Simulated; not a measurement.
Results of PBE-D3(BJ) (PAW) for zinc-blende NaCl (model structure).

Numerical settings: plane-wave cutoff 500 eV, 10×10×10 k mesh, gaussian smearing 0.02 eV, scalar-relativistic PAW data made under PBE.

Cell (relaxed at this level):

```cif
data_ClNa
_chemical_formula_sum 'Na1 Cl1'
_space_group_name_H-M_alt 'P 1'
_space_group_IT_number 1
_cell_length_a 4.34389
_cell_length_b 4.34389
_cell_length_c 4.34389
_cell_angle_alpha 60.000
_cell_angle_beta 60.000
_cell_angle_gamma 60.000
loop_
_space_group_symop_operation_xyz
  'x, y, z'
loop_
_atom_site_label
_atom_site_type_symbol
_atom_site_fract_x
_atom_site_fract_y
_atom_site_fract_z
_atom_site_occupancy
Na1 Na 0.00000 0.00000 0.00000 1
Cl1 Cl 0.25000 0.25000 0.25000 1
```

### Question
Predict the band gap.

### Answer

band gap: 4.98 eV (on the SCF k mesh)

Note: the relaxation could raise the start's symmetry but not lower it, so the cell can be a saddle point.

The computed numbers hold no vibrational or temperature effects.

Computing time: about 13 core-seconds (a rough figure).

A model structure was made by putting elements into a prototype or built by hand; it is no filed structure, need not be a known phase, and can be a saddle point held by its symmetry.
